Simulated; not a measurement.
**A computed series for Mg2Ge: response to strain**

Base system: Mg2Ge in the anti-fluorite structure (space group Fm-3m, No. 225; a = 6.421 Å). Axes: x, y, z lie along the cube axes.

Strains are applied to the cell and any free atomic positions relax; under biaxial strain the out-of-plane vector relaxes too; under stress the whole cell relaxes.

The values are results of Kohn–Sham DFT with the PBE functional, run with PAW and 420 eV plane waves, no spin-orbit coupling, earlier PAW set, not measurements.

Notes on the quantities. energy relative to the base: free energy F.

| change | shortest interatomic distance | energy relative to the base | band gap |
|---|---|---|---|
| base | 2.780 Å | 0 meV/atom | 0.17 eV |
| biaxial strain +0.69 %, plane normal [001], relaxed out of plane | [?] | [?] | [?] |
| isotropic strain −5.76 % | 2.620 Å | +123 meV/atom | zero |
| isotropic strain −3.12 % | 2.694 Å | +33 meV/atom | 0.08 eV |
| isotropic strain −1.25 % | 2.746 Å | +5.0 meV/atom | 0.13 eV |
| isotropic strain −0.76 % | 2.759 Å | +1.8 meV/atom | 0.15 eV |
| uniaxial strain ε_xx = −5.83 % | 2.727 Å | +27 meV/atom | zero |
| uniaxial strain ε_zz = +0.44 % | 2.785 Å | +0.1 meV/atom | 0.16 eV |
| uniaxial stress, 8 GPa tension along x | 2.849 Å | +54 meV/atom | zero |
| uniaxial stress, 5 GPa tension along z | 2.818 Å | +19 meV/atom | zero |

### Question
Complete the table.

### Answer

- biaxial strain +0.69 %, plane normal [001], relaxed out of plane, shortest interatomic distance: 2.791 Å
- biaxial strain +0.69 %, plane normal [001], relaxed out of plane, energy relative to the base: +0.8 meV/atom
- biaxial strain +0.69 %, plane normal [001], relaxed out of plane, band gap: 0.12 eV

A case with no gap was solved on a k-mesh chosen for an insulator, which is coarse for it. Stability under load was not tested beyond the relaxation. The final runs are not spin-polarised. Gaps under 0.05 eV, about the width of the smearing, are given as zero. A zero or small gap of Mg2Ge can be the functional's error rather than a property of the material.
